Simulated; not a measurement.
Cell and atoms of liquid or glassy (it is in mid-quench) Al$_{30}$O$_{48}$H$_{6}$: The frame is taken from the quench, at a set temperature of 2175 K (mean kinetic temperature of the ramp that ends there 2328 K), run with the CHGNet potential and a short-range wall. O atoms were pushed apart under 1.9 Å during the dynamics, to hinder bonds among them. The volume is set by the preparation, not predicted. It is a model cell: composition and starting density were chosen by hand, and all elements were melted together. The stretch lasted under a few ps.

```
CELL_PARAMETERS angstrom
      9.61830     0.00000     0.00000
      0.00000     9.61830     0.00000
      0.00000     0.00000     9.61830
ATOMIC_POSITIONS crystal
  Al 0.85682 0.83476 0.71872
  Al 0.48698 0.64232 0.27753
  Al 0.38192 0.56295 0.74344
  Al 0.50078 0.82760 0.72628
  Al 0.93504 0.57191 0.55057
  Al 0.09025 0.38556 0.07443
  Al 0.82138 0.88677 0.06143
  Al 0.60780 0.05615 0.57281
  Al 0.65411 0.50845 0.54501
  Al 0.71057 0.49282 0.10601
  Al 0.48701 0.88651 0.02877
  Al 0.97843 0.54660 0.83897
  Al 0.19785 0.00634 0.05930
  Al 0.99307 0.66977 0.15169
  Al 0.30298 0.20036 0.25062
  Al 0.97528 0.09231 0.86321
  Al 0.75190 0.75658 0.46499
  Al 0.24859 0.09160 0.48486
  Al 0.87741 0.12846 0.53280
  Al 0.08839 0.34751 0.71384
  Al 0.37400 0.16121 0.77825
  Al 0.56702 0.15623 0.05352
  Al 0.53475 0.97343 0.31015
  Al 0.61918 0.33864 0.80257
  Al 0.98359 0.43370 0.33242
  Al 0.38694 0.44445 0.02701
  Al 0.26834 0.47253 0.45903
  Al 0.58430 0.25838 0.35450
  Al 0.69192 0.62760 0.80719
  Al 0.13871 0.89723 0.32597
  O  0.55368 0.76159 0.90034
  O  0.67422 0.50048 0.93567
  O  0.40933 0.06420 0.43353
  O  0.59940 0.19456 0.67074
  O  0.18077 0.72086 0.24143
  O  0.26449 0.34686 0.13179
  O  0.03862 0.30272 0.23199
  O  0.23048 0.05050 0.26699
  O  0.36719 0.71913 0.64599
  O  0.68200 0.24193 0.93808
  O  0.35242 0.58414 0.37284
  O  0.54611 0.40880 0.45692
  O  0.64083 0.91262 0.44289
  O  0.28728 0.83495 0.00797
  O  0.87472 0.51521 0.19068
  O  0.48326 0.14591 0.21463
  O  0.26362 0.29157 0.40212
  O  0.66464 0.97555 0.11748
  O  0.44632 0.32143 0.88338
  O  0.06561 0.58231 0.39676
  O  0.47728 0.82376 0.22344
  O  0.61190 0.65817 0.44855
  O  0.50468 0.50391 0.15404
  O  0.55639 0.51689 0.69690
  O  0.22992 0.20305 0.69290
  O  0.06107 0.52886 0.68666
  O  0.01007 0.03975 0.44780
  O  0.70545 0.74398 0.66219
  O  0.68937 0.31156 0.21096
  O  0.78510 0.01878 0.67790
  O  0.84292 0.50935 0.71201
  O  0.29311 0.55919 0.91515
  O  0.98150 0.90985 0.84006
  O  0.43982 0.97829 0.66959
  O  0.16578 0.09982 0.91594
  O  0.82476 0.47637 0.45366
  O  0.98430 0.21036 0.67622
  O  0.28720 0.46101 0.62891
  O  0.92408 0.73733 0.56829
  O  0.97712 0.36285 0.91299
  O  0.45109 0.04742 0.93672
  O  0.88105 0.09384 0.02691
  O  0.21743 0.91970 0.50872
  O  0.07897 0.57126 0.02007
  O  0.73181 0.16989 0.42941
  O  0.03773 0.94626 0.15537
  O  0.84070 0.77619 0.19643
  O  0.82840 0.72178 0.90016
  H  0.95398 0.01106 0.17822
  H  0.25238 0.74201 0.99869
  H  0.24776 0.64383 0.30675
  H  0.31529 0.88214 0.54145
  H  0.99787 0.20958 0.23508
  H  0.78229 0.17836 0.98218
```

Level of theory: PBE, scalar-relativistic without spin-orbit coupling (plane waves to 420 eV, PAW). Sampling: the zone centre alone; Fermi-Dirac width 0.1 eV; no spin polarisation.

**Question.** What static pressure (without the ions' kinetic part) does the frame have on this sampling and cutoff?

**Answer.** 3.12 GPa

**Question.** What forces act on the atoms?

**Answer.** 
| atom | Fx | Fy | Fz |
|---|---|---|---|
| Al1 | 1.71 | 2.91 | 2.00 |
| Al2 | 1.05 | 0.11 | 1.86 |
| Al3 | -2.81 | 0.77 | -0.51 |
| Al4 | -1.25 | -3.22 | -0.13 |
| Al5 | 3.74 | -3.12 | 2.63 |
| Al6 | -0.95 | 0.96 | -4.13 |
| Al7 | -0.16 | 2.14 | -2.97 |
| Al8 | 0.49 | -2.07 | -0.01 |
| Al9 | 0.44 | -1.04 | -1.28 |
| Al10 | -0.75 | -4.40 | 2.85 |
| Al11 | -0.26 | -2.35 | -0.64 |
| Al12 | -2.03 | 0.47 | 4.29 |
| Al13 | -0.49 | -3.28 | -0.79 |
| Al14 | 0.31 | -0.47 | 1.21 |
| Al15 | 2.12 | 5.13 | -0.12 |
| Al16 | 1.38 | -0.26 | -1.06 |
| Al17 | 0.28 | 3.73 | 0.81 |
| Al18 | -3.24 | 3.96 | 3.60 |
| Al19 | 0.55 | -1.31 | 2.38 |
| Al20 | 3.39 | -1.28 | 0.39 |
| Al21 | 2.76 | -1.67 | 1.60 |
| Al22 | 2.84 | 0.23 | -1.63 |
| Al23 | -0.27 | -0.19 | -0.05 |
| Al24 | -0.72 | 0.04 | -0.81 |
| Al25 | -5.43 | 2.76 | 0.98 |
| Al26 | -0.28 | 0.54 | -2.36 |
| Al27 | -0.90 | -3.09 | 1.98 |
| Al28 | 2.73 | 3.36 | 0.28 |
| Al29 | 0.06 | -0.37 | 1.32 |
| Al30 | -1.14 | -0.81 | 1.67 |
| O31 | -0.28 | 1.15 | -0.90 |
| O32 | -0.35 | -0.62 | -1.09 |
| O33 | 6.34 | 0.58 | -1.35 |
| O34 | -2.05 | 5.23 | 3.36 |
| O35 | -1.73 | 2.31 | 0.12 |
| O36 | 0.50 | -0.62 | -1.10 |
| O37 | -0.19 | -2.39 | -0.38 |
| O38 | -1.66 | -2.93 | -2.77 |
| O39 | 2.21 | 0.74 | 2.05 |
| O40 | 2.14 | -2.73 | 1.75 |
| O41 | -0.20 | 3.24 | -3.06 |
| O42 | -1.62 | -3.91 | -2.38 |
| O43 | 1.12 | 0.41 | 0.39 |
| O44 | 1.09 | 3.93 | 0.68 |
| O45 | 1.51 | 0.50 | -0.38 |
| O46 | -1.00 | 0.46 | 0.50 |
| O47 | -0.93 | -0.60 | 0.43 |
| O48 | -2.76 | 0.39 | -0.87 |
| O49 | -1.08 | -0.35 | 0.76 |
| O50 | 0.47 | -3.68 | 1.30 |
| O51 | -0.42 | -0.96 | -1.14 |
| O52 | -1.42 | -1.16 | -3.79 |
| O53 | 1.45 | 2.09 | 0.00 |
| O54 | 1.70 | -0.79 | 3.03 |
| O55 | -0.28 | 0.26 | -2.73 |
| O56 | 3.08 | -0.24 | -1.20 |
| O57 | 1.10 | 0.18 | -1.97 |
| O58 | -2.98 | 1.48 | 0.54 |
| O59 | -0.80 | 1.02 | -2.11 |
| O60 | 0.30 | -1.55 | -1.90 |
| O61 | -5.29 | 0.48 | 0.63 |
| O62 | 2.89 | -0.88 | -0.66 |
| O63 | -0.59 | 0.40 | -0.71 |
| O64 | 1.19 | 3.06 | 0.37 |
| O65 | -0.66 | 1.56 | 0.92 |
| O66 | 0.23 | -1.39 | -1.02 |
| O67 | -3.07 | -1.01 | -0.65 |
| O68 | -0.40 | -1.69 | 1.28 |
| O69 | -1.10 | 5.44 | -1.80 |
| O70 | 2.68 | -0.41 | -0.22 |
| O71 | 0.10 | 0.75 | 2.05 |
| O72 | -0.81 | 0.06 | -1.08 |
| O73 | 0.97 | -3.38 | -0.41 |
| O74 | -1.69 | 0.67 | 0.54 |
| O75 | -1.02 | -0.98 | 0.96 |
| O76 | -0.74 | -0.42 | 0.76 |
| O77 | 1.04 | -1.28 | 1.17 |
| O78 | 0.99 | -0.16 | 0.14 |
| H79 | 2.03 | -0.33 | -0.64 |
| H80 | -0.21 | -1.26 | -0.10 |
| H81 | -0.32 | 1.27 | -0.43 |
| H82 | -2.16 | -0.29 | -0.17 |
| H83 | -0.43 | -0.04 | 0.02 |
| H84 | -0.06 | 0.18 | -0.10 |
(forces in eV/Å)
